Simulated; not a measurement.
For TaAs (model structure, started from the NbAs type, I4₁md, No. 109, 4 atoms in the cell), PBEsol (PAW) gives:

- lattice parameter a = 3.429 Å
- c axis length = 11.583 Å
- bulk modulus = 189 GPa
- cohesive energy = 6.79 eV/atom

Q: What does r²SCAN (PAW) give for the same quantities?

A: 
- lattice constant a: 3.442 Å (grows by 0.4 %)
- lattice parameter c: 11.712 Å (goes up by 1.1 %)
- bulk modulus: 186 GPa (shrinks by 1.6 %)
- cohesive energy: 6.05 eV/atom (drops by 0.74 eV/atom)

Changes are worked out from the printed values.

Unless a cell is named, each level is at its own relaxed cell (PBEsol 17.02, r²SCAN 17.34 Å³/atom).

Levels without +SOC leave out spin–orbit coupling, which shifts energies and cells of such heavy elements.

Caveats: the bulk modulus is −V dP/dV from two relaxed cells at ±2 % in volume (PBEsol, r²SCAN). The program's density-functional and Hartree–Fock values are scalar-relativistic unless marked +SOC, with PAW data made under PBE.

A model structure was made by putting elements into a prototype or built by hand; it is no filed structure, need not be a known phase, and can be a saddle point held by its symmetry.
